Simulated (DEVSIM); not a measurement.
System: Au/Ta2O5/SiO2/p-Si capacitor, at 250 K.

```tsv
layer (left to right)	material	thickness (nm)	Na (cm⁻³)
1	Ta2O5	3.20	-
2	SiO2	0.720	-
3	Si	440	1.7e18
```

Metal gate on the left, work function 5.1 eV. Fixed charge at the semiconductor interface 0 cm⁻² (in units of +e); interface traps 2.9e11 cm⁻² eV⁻¹, uniform in energy, neutral level at 0.5 of the gap above the valence band.

Constants are typed, rounded textbook-type inputs, not results; the design itself was drawn at random and stands for no fabricated device. Values at 300 K; Nc and Nv go as T^1.5, mobilities as T to minus their exponent, the gap by Varshni's rule with the affinity fixed.

| parameter | Ta2O5 | SiO2 | Si |
|---|---|---|---|
| gap (eV) | 4.4 | 9 | 1.124 |
| affinity (eV) | 3.3 | 0.9 | 4.05 |
| permittivity | 24 | 3.9 | 11.7 |
| Nc (cm⁻³) | - | - | 2.86e19 |
| Nv (cm⁻³) | - | - | 3.1e19 |
| Varshni α (eV/K) | - | - | 0.000473 |
| Varshni β (K) | - | - | 636 |

DEVSIM, 1D Poisson equation in equilibrium, Boltzmann statistics, complete ionisation; no quantum confinement or tunnelling. Metal contacts follow the ideal Schottky-Mott rule: no Fermi-level pinning, no interface dipoles.

The substrate doping was swept, all else fixed.

| substrate doping (cm^-3) | minimum of the low-frequency capacitance (μF/cm²) | flat-band voltage (V) |
|---|---|---|
| 8.5e16 | 0.136 | 0.03 |
| 1.7e17 | 0.170 | 0.01 |
| 3.4e17 | 0.215 | 0.00 |
| 8.5e17 | ? | -0.02 |
| 1.7e18 | 0.390 | -0.04 |
| 3.4e18 | 0.495 | -0.05 |

**Question.** What belongs in the gaps?

**Answer.** 
- 8.5e17, minimum of the low-frequency capacitance (μF/cm²): 0.301
